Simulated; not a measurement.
V_S in CaS (Fm-3m) (start: the S site; 64-site cell, 2×2×2 shifted sampling). Level of theory: PBE, PAW (plane waves to 420 eV). Total energies of the localised charge states, counted from that of charge +2, and their image corrections (point charge with alignment); the host's valence-band maximum lies at 5.878 eV on the cells' energy zero and its gap is 2.38 eV.

```
charge         moment (μB)  E − E(first) (eV)  correction (eV)
------  ------------------  -----------------  ---------------
+2      not spin-polarised              0.000            0.285
+1                     1.0              7.226            0.001
0       not spin-polarised             15.212            0.000
```

Question: Derive the transition levels above the valence-band maximum and say which of them are thermodynamic.

Answer: A level is the Fermi energy at which two charges have equal formation energy: ε(q/q′) = [E(q′) + corr(q′) − E(q) − corr(q)] / (q − q′) − E_VBM.
ε(+2/+1) = [(7.226 + 0.001) − (0.000 + 0.285)] / 1 − 5.878 = 1.07 eV
ε(+1/0) = [(15.212 + 0.000) − (7.226 + 0.001)] / 1 − 5.878 = 2.11 eV
Thermodynamic levels at least 0.1 eV inside the gap: (+2/+1) at 1.07 eV; (+1/0) at 2.11 eV. They hold to tenths of an eV in this cell. Charges with a result: +2, +1, 0, −1. Others weren't obtained, and one of them could lie lower, also by skipping a charge. At charge −1 the carrier sat in host band states, shallow at most.
